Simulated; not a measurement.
```yaml
crystal:
  lattice:
    - [3.93647, 0.00000, 0.00000]
    - [0.00000, 3.93647, 0.00000]
    - [0.00000, 0.00000, 20.40394]
  atoms:
    - { symbol: Sr, position: [0.00000, 0.00000, 0.00649] }
    - { symbol: O, position: [0.50000, 0.50000, 0.00117] }
    - { symbol: Ti, position: [0.50000, 0.50000, 0.09824] }
    - { symbol: O, position: [0.50000, 0.00000, 0.09752] }
    - { symbol: O, position: [0.00000, 0.50000, 0.09752] }
    - { symbol: Sr, position: [0.00000, 0.00000, 0.19830] }
    - { symbol: O, position: [0.50000, 0.50000, 0.19424] }
    - { symbol: Ti, position: [0.50000, 0.50000, 0.28952] }
    - { symbol: O, position: [0.50000, 0.00000, 0.28814] }
    - { symbol: O, position: [0.00000, 0.50000, 0.28814] }
    - { symbol: K, position: [0.00000, 0.00000, 0.38529] }
    - { symbol: O, position: [0.50000, 0.50000, 0.39464] }
    - { symbol: Ta, position: [0.50000, 0.50000, 0.48650] }
    - { symbol: O, position: [0.50000, 0.00000, 0.49617] }
    - { symbol: O, position: [0.00000, 0.50000, 0.49617] }
    - { symbol: K, position: [0.00000, 0.00000, 0.59193] }
    - { symbol: O, position: [0.50000, 0.50000, 0.59955] }
    - { symbol: Ta, position: [0.50000, 0.50000, 0.69140] }
    - { symbol: O, position: [0.50000, 0.00000, 0.70102] }
    - { symbol: O, position: [0.00000, 0.50000, 0.70102] }
    - { symbol: K, position: [0.00000, 0.00000, 0.79585] }
    - { symbol: O, position: [0.50000, 0.50000, 0.80446] }
    - { symbol: Ta, position: [0.50000, 0.50000, 0.89735] }
    - { symbol: O, position: [0.50000, 0.00000, 0.90701] }
    - { symbol: O, position: [0.00000, 0.50000, 0.90701] }
```

Level of theory: PBE (plane waves to 420 eV, PAW). Spin–orbit coupling is left out; the runs are not spin-polarised. Its k-point mesh 9×9×2, Fermi–Dirac width 0.05 eV.

**Question.** This cell holds two materials in layers. Name them, and give the strain of bulk KTaO3 in the plane when it is held on this in-plane lattice.

**Answer.** A (001) superlattice of 2 unit cells of SrTiO3 and 3 of KTaO3 (both in the cubic perovskite type), in-plane lattice that of SrTiO3; the cell holds Sr2O15Ti2K3Ta3 (untilted, as the cell's symmetry holds it, where a distortion can lie lower).
The strain of bulk KTaO3 held on this lattice comes out as -2.19 % in the plane. In the superlattice the KTaO3 layers are polar, with Ta and O shifted against each other along the normal, and are stretched along it.
